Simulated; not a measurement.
Results of PBE-D3(BJ) (PAW) for InSe (P-6m2, No. 187; cell taken from a computed entry).

Run with plane-wave cutoff 520 eV, scalar-relativistic PAW data made under PBE.

Computed at the level's own relaxed cell.

Q: What does this level give for the lattice parameter a and c axis length?

A: 
- lattice parameter a: 4.036 Å
- c axis length: 16.613 Å

Note: the relaxation could not lower the start's symmetry, so the cell can be a saddle point above a distorted one.

Spin–orbit coupling is not included.

It cost around 6 core-minutes (rough) of CPU time.
